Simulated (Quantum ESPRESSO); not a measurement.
Output of a Quantum ESPRESSO run (abridged):

```
     G-vector sticks info
     --------------------
     sticks:   dense  smooth     PW     G-vecs:    dense   smooth      PW
     Sum        1429    1429    421                36085    36085    5769

     bravais-lattice index     =            2
     lattice parameter (alat)  =      10.7966  a.u.
     unit-cell volume          =     314.6289 (a.u.)^3
     number of atoms/cell      =            2
     number of atomic types    =            2
     number of electrons       =        16.00
     number of Kohn-Sham states=           10
     kinetic-energy cutoff     =      90.0000  Ry
     charge density cutoff     =     360.0000  Ry
     scf convergence threshold =      1.0E-08
     mixing beta               =       0.7000
     number of iterations used =            8  plain     mixing
     Exchange-correlation= SLA  PW   NOGX NOGC
                           (   1   4   0   0   0   0   0)

     crystal axes: (cart. coord. in units of alat)
               a(1) = (  -0.500000   0.000000   0.500000 )
               a(2) = (   0.000000   0.500000   0.500000 )
               a(3) = (  -0.500000   0.500000   0.000000 )

     reciprocal axes: (cart. coord. in units 2 pi/alat)
               b(1) = ( -1.000000 -1.000000  1.000000 )
               b(2) = (  1.000000  1.000000  1.000000 )
               b(3) = ( -1.000000  1.000000 -1.000000 )

     ./Na.upf
     Pseudo is Norm-conserving, Zval =  9.0
     Using radial grid of 1968 points,  4 beta functions with:

     ./Cl.upf
     Pseudo is Norm-conserving + core correction, Zval =  7.0
     Using radial grid of 1016 points,  6 beta functions with:

     atomic species   valence    mass     pseudopotential
     Na                9.00    22.98980     Na( 1.00)
     Cl                7.00    35.45000     Cl( 1.00)

     48 Sym. Ops., with inversion, found

   Cartesian axes

     site n.     atom                  positions (alat units)
         1        Na     tau(   1) = (   0.0000000   0.0000000   0.0000000  )
         2        Cl     tau(   2) = (  -0.5000000   0.5000000   0.5000000  )

     number of k points=    47
                       cart. coord. in units 2pi/alat
        k(    1) = (   0.0000000   0.0000000   0.0000000), wk =   0.0020000
        k(    2) = (  -0.1000000   0.1000000  -0.1000000), wk =   0.0160000
        k(    3) = (  -0.2000000   0.2000000  -0.2000000), wk =   0.0160000
   [... 44 lines left out ...]

     Dense  grid:    36085 G-vectors     FFT dimensions: (  48,  48,  48)

     Initial potential from superposition of free atoms

     starting charge      15.9945, renormalised to      16.0000

     Self-consistent Calculation

     iteration #  1     ecut=    90.00 Ry     beta= 0.70
     Davidson diagonalization with overlap
     ethr =  1.00E-02,  avg # of iterations =  4.7

     Threshold (ethr) on eigenvalues was too large:
     Diagonalizing with lowered threshold

     Davidson diagonalization with overlap
     ethr =  2.86E-04,  avg # of iterations =  2.7

     total energy              =    -124.27861707 Ry
     estimated scf accuracy    <       0.04444058 Ry

     iteration #  2     ecut=    90.00 Ry     beta= 0.70
     Davidson diagonalization with overlap
     ethr =  2.78E-04,  avg # of iterations =  2.6

     total energy              =    -124.29038215 Ry
     estimated scf accuracy    <       0.01191046 Ry

     iteration #  3     ecut=    90.00 Ry     beta= 0.70
     Davidson diagonalization with overlap
     ethr =  7.44E-05,  avg # of iterations =  2.9

     total energy              =    -124.29278957 Ry
     estimated scf accuracy    <       0.00018420 Ry

   [... 2 blocks of this kind left out ...]

     iteration #  6     ecut=    90.00 Ry     beta= 0.70
     Davidson diagonalization with overlap
     ethr =  1.61E-09,  avg # of iterations =  2.1

     total energy              =    -124.29280140 Ry
     estimated scf accuracy    <       0.00000006 Ry

     iteration #  7     ecut=    90.00 Ry     beta= 0.70
     Davidson diagonalization with overlap
     ethr =  3.45E-10,  avg # of iterations =  2.0

     End of self-consistent calculation

          k = 0.0000 0.0000 0.0000 (  4573 PWs)   bands (ev):

   -47.8477 -20.3463 -20.3463 -20.3463 -11.9847   0.5327   0.5327   0.5327
     5.0859  11.2666

          k =-0.1000 0.1000-0.1000 (  4567 PWs)   bands (ev):

   -47.8476 -20.3488 -20.3465 -20.3465 -11.9563   0.2824   0.5073   0.5073
     5.4183  10.8705

   [... 45 blocks of this kind left out ...]

     highest occupied, lowest unoccupied level (ev):     0.5327    5.0859

!    total energy              =    -124.29280141 Ry
     estimated scf accuracy    <          3.7E-09 Ry

     The total energy is the sum of the following terms:
     one-electron contribution =     -75.75278760 Ry
     hartree contribution      =      41.69417983 Ry
     xc contribution           =     -22.31097861 Ry
     ewald contribution        =     -67.92321503 Ry

     convergence has been achieved in   7 iterations

     Forces acting on atoms (cartesian axes, Ry/au):

     atom    1 type  1   force =    -0.00000000    0.00000000    0.00000000
     atom    2 type  2   force =     0.00000000   -0.00000000   -0.00000000

     Total force =     0.000000     Total SCF correction =     0.000000

          total   stress  (Ry/bohr**3)                   (kbar)     P=      -31.13
  -0.00021159  -0.00000000  -0.00000000          -31.13       -0.00       -0.00
  -0.00000000  -0.00021159   0.00000000           -0.00      -31.13        0.00
  -0.00000000   0.00000000  -0.00021159           -0.00        0.00      -31.13

   JOB DONE.
```

Q: Write an input that gives this output.

A: Other spellings and defaults could give the same log, and not every line can be read from it. The input that was run (DFT, LDA (PW92), plane waves, PseudoDojo standard norm-conserving (LDA) pseudopotentials):

```fortran
&control
  calculation = 'scf'
  outdir = './tmp/'
  pseudo_dir = './'
  tprnfor = .true.
  tstress = .true.
/
&system
  ibrav = 2
  A = 5.7133040000
  nat = 2
  ntyp = 2
  ecutwfc = 90
  occupations = 'fixed'
  nbnd = 10
/
&electrons
  conv_thr = 1e-8
  mixing_beta = 0.7
/
ATOMIC_SPECIES
Na    22.9898  Na.upf
Cl    35.4500  Cl.upf
ATOMIC_POSITIONS angstrom
Na    0.0000000000    0.0000000000    0.0000000000
Cl   -2.8566520000    2.8566520000    2.8566520000
K_POINTS automatic
10 10 10  0 0 0
```

The starting cell comes from a database of computed structures (which also holds hypothetical and non-ambient phases and stackings), without a prior relaxation at this level. Its lattice was rescaled by a random factor within 2.5 % of one. With a pressure of about -3 GPa the cell is away from its equilibrium volume at this level.
